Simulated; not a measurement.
**A computed series for Ag3SI: carrier doping**

The parent structure is Ag3SI in the anti-perovskite structure (space group Pm-3m, No. 221; a = 4.869 Å).

Carriers are added at fixed cell with a uniform background; the Fermi–Dirac width is that of 300 K.

Method: PBEsol, scalar-relativistic without spin-orbit coupling.

Notes on the quantities. Fermi level from band edge: Fermi level relative to the doped band's edge (positive inside the band; to 0.05 eV).

```tsv
variant	gap between the host's bands	Fermi level from band edge
undoped	0.71 eV	–
electrons 3.0×10^21 cm⁻³	0.72 eV	+1.00 eV
electrons 5.0×10^21 cm⁻³	0.71 eV	+1.25 eV
electrons 1.0×10^22 cm⁻³	0.71 eV	+1.45 eV
holes 3.0×10^21 cm⁻³	0.76 eV	+0.25 eV
holes 5.0×10^21 cm⁻³	0.79 eV	+0.30 eV
holes 1.0×10^22 cm⁻³	0.86 eV	+0.40 eV
```

Carriers are added with a uniform compensating background; total energy and stress of such cells depend on the potential's zero and are not compared; many-body gap narrowing is missing at this level. Spin-orbit coupling, missing from the scalar runs, can matter with I. No phonon test of stability was made.
